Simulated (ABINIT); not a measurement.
ABINIT run on KCl (I4mm, 2 atoms in the cell): self-consistent single point.

Method of the run: PBE, norm-conserving pseudopotentials (PseudoDojo nc-sr-05 PBE standard) (plane waves; ABINIT).

The change in words: lattice scaled by 0.98; ecut: 74 Ry → 130 Ry. Reference geometry:
```
KCl
1.0
    0.00000     3.13557     3.13557
    3.13557     0.00000     3.13557
    3.13557     3.13557     0.00000
K Cl
1 1
Direct
  0.00797   0.00797   0.99203
  0.50000   0.50000   0.50000
```

Reference input (self-consistent single point, DFT, PBE, plane waves, norm-conserving pseudopotentials (PseudoDojo nc-sr-05 PBE standard)): pseudos = [K.upf, Cl.upf]; ecut = 74 Ry; ixc = 11; occopt = 3; tsmear = 0.02 eV; ngkpt = 3 3 3; nshiftk = 1; shiftk = 0 0 0; potentials = PseudoDojo nc-sr-05 PBE standard; nband = 13; kptopt = 1; nstep = 50. This run's input differs from it in these lines:

```diff
@@ -5,5 +5,5 @@
 rprim
-         0.0000000000    3.1355650000    3.1355650000
-         3.1355650000   -0.0000000000    3.1355650000
-         3.1355650000    3.1355650000    0.0000000000
+         0.0000000000    3.0728540000    3.0728540000
+         3.0728540000    0.0000000000    3.0728540000
+         3.0728540000    3.0728540000   -0.0000000000
 natom 2
@@ -13,5 +13,5 @@
 xcart
-         5.9253590960    5.9253590960    0.0944857761
-         5.9253590960    5.9253590960    5.9253590960
-ecut 74 Ry
+         5.8068524810    5.8068524810    0.0925960697
+         5.8068524810    5.8068524810    5.8068524810
+ecut 130 Ry
 ixc 11
```

The program printed (abridged):

```
--- !BeginCycle
solver: {iscf: 7, nstep: 50, nline: 4, wfoptalg: 0, }
tolerances: {tolvrs: 1.00E-11, }
...

     iter   Etot(hartree)      deltaE(h)  residm     vres2
 ETOT  1  -46.568765020508    -4.657E+01 4.541E-02 3.608E+02
 ETOT  2  -46.594872646197    -2.611E-02 2.728E-03 3.371E+01
 ETOT  3  -46.596696851193    -1.824E-03 6.888E-04 2.354E+00
 ETOT  4  -46.596731440368    -3.459E-05 2.283E-04 1.230E-01
 ETOT  5  -46.596732291729    -8.514E-07 1.549E-04 1.815E-03
   [... 2 lines left out ...]
 ETOT  8  -46.596732339944    -2.134E-11 4.310E-05 2.810E-08
 ETOT  9  -46.596732339946    -2.046E-12 4.653E-05 3.769E-09
 ETOT 10  -46.596732339945     4.761E-13 4.349E-05 1.053E-10
 ETOT 11  -46.596732339948    -2.309E-12 4.035E-05 2.070E-12
 At SCF step   11       vres2   =  2.07E-12 < tolvrs=  1.00E-11 =>converged.

 Cartesian components of stress tensor (hartree/bohr^3)
  sigma(1 1)= -8.21673124E-05  sigma(3 2)=  0.00000000E+00
  sigma(2 2)= -8.21673124E-05  sigma(3 1)=  0.00000000E+00
  sigma(3 3)= -8.50896275E-05  sigma(2 1)=  0.00000000E+00

 ----iterations are completed or convergence reached----

 reduced coordinates (array xred) for    2 atoms
       0.007972999968      0.007972999968      0.992026995667
       0.499999997818      0.499999997818      0.499999997818
 cartesian forces (eV/Angstrom) at end:
    1      0.00000000000000    -0.00000000000000    -0.08914517422567
    2     -0.00000000000000     0.00000000000000     0.08914517422567
 frms,max,avg= 5.1467990E-02 8.9145174E-02   0.000E+00  0.000E+00  1.189E-07 e/A
   [... lines left out ...]
 Fermi (or HOMO) energy (hartree) =   0.07267   Average Vxc (hartree)=  -0.29174
 Fermi (or HOMO) energy (eV) =   1.97737   Average Vxc (eV)=  -7.93862
   [... lines left out ...]
total_energy        : -4.65967323399477E+01
total_energy_eV     : -1.26796157032399E+03
band_energy         : -5.19657369462139E+00
...

-Cartesian components of stress tensor (GPa)         [Pressure=  2.4461E+00 GPa]
- sigma(1 1)= -2.41744538E+00  sigma(3 2)=  0.00000000E+00
- sigma(2 2)= -2.41744538E+00  sigma(3 1)=  0.00000000E+00
- sigma(3 3)= -2.50342285E+00  sigma(2 1)=  0.00000000E+00

 Calculation completed.
```

The run converged in 11 iterations. Against the reference run the free energy rises by 18.8 meV/atom, the pressure goes from 0.99 to 2.45 GPa, the largest force goes from 0.070 to 0.089 eV/Å and the gap on the mesh goes from 5.224 to 5.444 eV.

The starting cell has typed, rounded lattice constants, without a prior relaxation at this level. Its lattice was rescaled by up to half a per cent. One atom was moved a little off its site on purpose. For this run, on top of that: lattice scaled by 0.98.
